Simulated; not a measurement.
KZnF3: transverse stress against strain

KZnF3 (cubic perovskite, Pm-3m, 14.063 Å³/atom at rest, cube axes along x, y and z) under a strain ε along a cube axis (axis z), the other axes held. PBE in a plane-wave DFT program (PAW, default set), 420 eV, 8×8×8 Γ-centred mesh, Fermi-Dirac smearing 0.05 eV; ions are relaxed within the symmetry of each cell. Stress is positive for a compressed cell.

Here s stands for strain and y for stress xx.

```csv
strain (%),stress xx (GPa)
-1.20,0.59
-0.60,0.30
0.00,0.01
0.60,-0.27
1.20,-0.54
3.00,?
```

Using a straight line, estimate the missing y at s = 3.00 from the other rows, showing the fit.

Means: s 0, y 0.018. About the means, the sum of products is -1.6980 and the sum of squares of s is 3.6000; the slope is their ratio. Least squares gives y = 0.018 - 0.4717·s. Residuals (row less fit): 0.006, -0.001, -0.008, -0.005, 0.008; standard error 0.008 (degrees of freedom: 3). The slope gives the elastic constant C12 = 47 ± 0.4 GPa. At the withheld row, y = 0.018 - 0.4717 × 3.0 = -1.397 GPa. The calculation gives -1.30 GPa, 0.097 GPa above the prediction (5.1 % of the range of y in the table). The row lies outside the fitted rows, so this is an extrapolation. From the scatter of the fitted rows alone, a prediction at this place has a standard error of 0.015 GPa, so the miss is 6.5 times that.

One order more, fitted to all 11 runs of the series, follows each within 0.01, so the miss is the next term of a smooth law. The primitive cell can neither tilt nor turn polar against its symmetry, as such crystals can under strain. Rows are the converged runs of the series near zero and its far end; series whose fitted rows scatter by over a few per cent of the range, as at a crossing or softening among them, aren't shown in this form. Most that stay on the fit to the last digits aren't either.
